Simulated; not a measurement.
MnP (Pnma, No. 62)

Method: BLYP (plane waves, PAW).

Run with plane-wave cutoff 520 eV, 18×10×10 k mesh (along the axes of the cell as run), Fermi–Dirac smearing 0.05 eV, spin-polarised with parallel moments, scalar-relativistic PAW data made under PBE.

Cell: relaxed at this level.

```yaml
equilibrium_volume_per_atom: 12.88 Å³/atom
bulk modulus B0: 132 GPa
band_gap: zero (no gap)
pressure derivative B′ of the bulk modulus: 4.5
```

Note: the magnetic order was assumed, not searched for or taken from measurement; the moments ended far under their starting size, a low-moment state that need not be the lowest; the bulk modulus comes from volumes at which shape and atoms were relaxed.

The computed numbers hold no vibrational or temperature effects.

The result took around 2.8 core-hours (rough).

The program is a first-principles code.
